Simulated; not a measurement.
Unnamed-code run on FeIr (R3m, 2 atoms in the cell): self-consistent single point.

Computed with PBEsol, default PAW files made with PBE (plane waves; the unnamed code).

```
CELL_PARAMETERS angstrom
      1.35163     0.78037     4.22853
     -1.35163     0.78037     4.22853
      0.00000    -1.56073     4.22853
ATOMIC_POSITIONS crystal
  Fe 0.00394 0.00394 0.00394
  Ir 0.50000 0.50000 0.50000
```
Moments meant for the start (each program seeds them in its own way; μB, in the order of the atoms Fe Ir): 4.0 1.0.

Reference input (self-consistent single point, DFT, PBEsol, plane waves, default PAW files made with PBE): basis.ecutwfc = 420 eV; kpoints.mp_grid.grid = 10 10 10; hamiltonian.xc = pbesol; hamiltonian.pseudopotentials = {kind: paw} (the program's default PAW files); magnetization.spin_polarized = true; scf.occupations.method = gaussian; scf.occupations.width = 0.1 eV. This run's input differs from it in these lines:

Unnamed-code input:
```diff
@@ -9,3 +9,3 @@
 basis:
-  ecutwfc: 420.0
+  ecutwfc: 380.0
 kpoints:
```

Output (repeated stretches shortened):

```
SCF iter   1: F=—  HF=-16248.282092 eV  |F-HF|=—  |Δ(HF+E_count)|=         —  Δρ=1.33e-1 (↑1.33e-1 ↓7.07e-2)  dr2=1.46e0  dr2_m=2.35e0  M=2.566 μB ∫|m|=2.627 μB  β_m=0.30  ethr=3.10e-3  ⟨swp⟩=4.2  Hψ=19664  notcnv=0
Mixer restart at iter 1: flushing history
all-band conjugate gradients solve this SCF's bands
preconditioner: auto → none
   [... lines left out ...]
SCF iter  11: F=—  HF=-16247.823500 eV  |F-HF|=—  |Δ(HF+E_count)|=   2.01e-8  Δρ=5.54e-6 (↑5.31e-6 ↓5.54e-6)  dr2=2.57e-8  dr2_m=1.43e-9  M=2.588 μB ∫|m|=2.688 μB  β_m=0.70  ethr=4.47e-10  ⟨swp⟩=2.2  Hψ=7728  notcnv=0  defer=339
SCF iter  12: F=-16247.823500 eV  HF=-16247.823500 eV  |F-HF|=3.29e-8  |Δ(HF+E_count)|=   2.35e-8  Δρ=6.68e-6 (↑2.90e-6 ↓6.68e-6)  dr2=3.42e-8  dr2_m=1.23e-9  M=2.588 μB ∫|m|=2.688 μB  ethr=7.77e-11  ⟨swp⟩=5.4  Hψ=18503  notcnv=0
SCF 1 converged in 12 iterations: F = -16247.823500 eV  dr2 = 3.42e-8
Magnetization: 2.5883 μB (17.7942 up, 15.2058 down)
Absolute magnetization: 2.6883 μB (∫|ρ↑−ρ↓|, with the PAW one-centre terms)
Spin contamination: 0.0923 ħ² per cell (⟨S²⟩ above its minimum at these occupations)
Per-site moments (μB) at R_I (Å): [(2.4585078988256392, 1.0674981514537016), (0.147070597515468, 1.0674981514537016)]
Free energy (F): -16247.823500 eV
Internal energy: -16247.811248 eV  (E = F + TS)
E sigma→0 (E₀):  -16247.817374 eV
Entropy (-TS):   -0.012253 eV (-6.126 meV/atom)
Fermi energy:    21.144533 eV
--- Forces (eV/Å), atoms counted from 1 ---
  atom   1  Fe    -0.00000000    -0.00000002    -0.40430334
  atom   2  Ir     0.00000000     0.00000002     0.40431717
--- Stress (GPa, compression-positive) ---
      -13.318822       0.000000       0.000000
        0.000000     -13.318822       0.000000
        0.000000       0.000000      -7.559184
  P = ⅓ Tr σ = -11.3989 GPa (-113.989 kbar)
  The stress holds the Pulay correction. Without it, at fixed plane waves, as pw.x and ABINIT print it: P = -12.0368 GPa
```

The run converged in 12 iterations. Against the reference run the free energy rises by 2.8 meV/atom, the pressure hardly changes (-11.45 to -11.40 GPa), the largest force stays at 0.404 eV/Å and the size of the net moment stays at 1.29 μB/atom.

The starting cell comes from a database of computed structures (which also holds hypothetical and non-ambient phases and stackings), without a prior relaxation at this level. Its lattice was rescaled by up to half a per cent. One atom was moved a little off its site on purpose. With one magnetic atom in the cell only a parallel order is possible. The unnamed code's pressure includes its estimate of the finite-basis (Pulay) stress. Without the estimate this run gives -12.04 GPa. The cutoff lies below the one recommended for these files.
